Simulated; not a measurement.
A calculation on cubic perovskite TlCdF3 returned lattice constant a 4.409 Å, bulk modulus 69.7 GPa, cohesive energy 3.41 eV/atom.

**Question.** Which level of theory produced these numbers?
A. LDA
B. PBE
C. r²SCAN
D. HSE06

**Answer.** C, r²SCAN

The others give: HSE06 4.448 Å, 61.7 GPa, 3.14 eV/atom; PBE 4.489 Å, 56.7 GPa, 3.26 eV/atom; LDA 4.321 Å, 80.3 GPa, 3.99 eV/atom.

Unless a cell is named, each level is at its own relaxed cell (HSE06 17.61, LDA 16.13, PBE 18.09, r²SCAN 17.14 Å³/atom).

Caveats: the relaxation could not lower the start's symmetry, so the cell can be a saddle point above a distorted one (HSE06, PBE, LDA, r²SCAN). The program's density-functional and Hartree–Fock values are scalar-relativistic unless marked +SOC, with PAW data made under PBE.
